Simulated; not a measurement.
Consider MoS2 (space group P6_3/mmc, No. 194; a = 3.1090 Å, c = 11.7090 Å; layered, stacked along the Cartesian z axis). Axes: x lies along a and z along c of the hexagonal cell.

Level of theory: PBEsol-D3(BJ) (PAW, no SOC).

For the base:

| Item | Value |
|---|---|
| Hole mass | 1.1 mₑ along c, 0.50 mₑ across (at Γ) |
| Band gap | 0.52 eV |
| Smallest direct gap | 1.79 eV |

One thing is altered: tensor shear ε_xz = +0.33 % (engineering shear γ = 0.0066); the atoms relax in the strained cell.

How does this affect the hole mass, stress and smallest direct gap?

The hole mass changes from 1.1 mₑ along c, 0.50 mₑ across (at Γ) to 1.1 mₑ along z, 0.50 mₑ across (at Γ); the stress (xx, yy, zz, yz, xz, xy; compression positive) comes out as (0.00, 0.00, 0.00, 0.00, -0.25, 0.00) GPa; the smallest direct gap is still 1.79 eV.

Masses are band curvatures over ±0.01 Å⁻¹ around the edge. No phonon test of stability was made.
